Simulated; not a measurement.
Structure of amorphous Ge16Te32 (periodic cell):

```xyz
48
Lattice="10.7963 -0.8944 -0.6919 -0.8944 11.5989 -1.0581 -0.6919 -1.0581 11.1244" Properties=species:S:1:pos:R:3 pbc="T T T"
Ge     8.0043     2.7912     4.3593
Ge     0.4272     8.3175    -0.2804
Ge     2.5611    -0.1666    10.6244
Ge     6.8263     7.7409    -1.0353
Ge     5.0948     2.2083     6.6333
Ge     7.1380    10.2445     1.9535
Ge     4.7009     6.4043     7.6949
Ge    -0.0761     3.5490    10.1269
Ge     1.2520     9.9787     3.0688
Ge     1.2948     3.7639     6.4327
Ge     5.2938     2.4456     2.4206
Ge    -0.4118    10.4273     7.1889
Ge     0.0429     3.2037     3.1113
Ge     0.8830     6.4030     6.5766
Ge     5.9354    10.0767     5.4167
Ge     4.4389     7.7594     1.6941
Te     3.2984     6.5741     5.1982
Te     6.2348     7.8517     3.7260
Te     8.6731     3.9769    -0.7132
Te    -0.4393    10.6649     0.9298
Te     6.5852     4.5882     6.0956
Te     1.9634     3.7879     1.3208
Te     5.0319     9.7422     0.0730
Te     4.7555     9.1820     7.7291
Te     9.5167     1.9954     6.5640
Te     3.5472     3.5900     4.3793
Te    -0.1402     0.7713    10.4650
Te     7.3740     9.0433     9.2056
Te     2.4182     5.9284     9.2345
Te     1.4361     1.4550     4.8158
Te     8.2757     7.7471     6.7783
Te     1.7676     7.4381     2.1226
Te    -0.6616     5.6393     4.1738
Te     5.8209     1.8677    -0.3608
Te     2.8390     3.0784     8.5705
Te     9.7295    -0.7328     5.4823
Te     8.6467     1.2313     1.4022
Te     6.1248     0.6614     4.4182
Te     2.9629     0.3092     7.5750
Te     8.6293     7.3449     1.0364
Te     3.3088     0.3975     2.1752
Te     7.1267     4.8865     2.1688
Te     8.3425     5.0674     8.3363
Te     1.3300     8.8677     8.8538
Te     3.0928     9.5233     5.1460
Te    -0.6962     8.9158     4.8110
Te     5.0048     5.5125     0.3015
Te     7.1102     0.9162     8.3449
```

These are PBE-D3(BJ), scalar-relativistic without spin-orbit coupling, PAW (unnamed code default set, large-core Te) (plane waves to 420 eV) values and carry that method's errors.

A CHGNet melt-quench gave the starting glass, which DFT then relaxed. The hot cell started wider than the set density and was brought back towards it in steps. It is the lowest in DFT energy of 4 quenches. It is a model cell: composition and starting density were chosen by hand, and all elements were melted together. The geometry includes D3(BJ) dispersion. Its density started from a set value of 5.67 and ended at 6.38 g/cm³. The simulated quench (nominally 84 K/ps over its main leg) is rapid and tends to freeze in more defects than a deposited or slowly cooled glass has. A cell of this size samples the disorder only roughly. Volume and shape were free in the relaxation. Stress components on the final sampling reach 1.1 GPa. On a 2×2×2 Γ-centred mesh force components of up to 0.50 eV/Å stay, since the relaxation ran on one k-point at (1/4, 1/4, 1/4).

Bonds are counted up to Ge-Ge 2.85 Å, Ge-Te 3.18 Å, Te-Te 3.28 Å.

### Question
Give the coordination numbers, mean bond lengths and angles.

### Answer

```json
{
  "Mean coordination of Ge": "4.81 (1 with 3, 4 with 4, 8 with 5, 3 with 6)",
  "Mean coordination of Te": "3.97 (1 with 2, 8 with 3, 15 with 4, 7 with 5, 1 with 6)",
  "Mean Ge-Te bond": "2.894 Å (spread 0.142 Å, 73 counted)",
  "Mean Te-Te bond": "3.059 Å (spread 0.104 Å, 27 counted)",
  "Mean Ge-Ge bond": "2.740 Å (spread 0.065 Å, 2 counted)",
  "Bond angle at Ge": "mean 105.1°, spread 28.0°",
  "Bond angle at Te": "mean 102.8°, spread 31.1°"
}
```
